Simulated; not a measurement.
Lattice constant a of Si (Ia-3, No. 206, 8 atoms in the primitive cell, a is that of the conventional cubic cell; start COD 9011056; another form than the element's usual one) at several levels of theory

No measured value is used here.

```csv
level (code),value (Å)
LDA,6.568
PBE,6.659
PBE-D3(BJ),6.583
r²SCAN+rVV10,___
```

Some entries are withheld; supply them.


- r²SCAN+rVV10, value (Å): 6.635

LDA, PBE, PBE-D3(BJ), r²SCAN+rVV10: the relaxation could not lower the start's symmetry, so the cell can be a saddle point above a distorted one. Cutoffs differ between the levels. The program's density-functional and Hartree–Fock values are scalar-relativistic unless marked +SOC, with PAW data made under PBE.
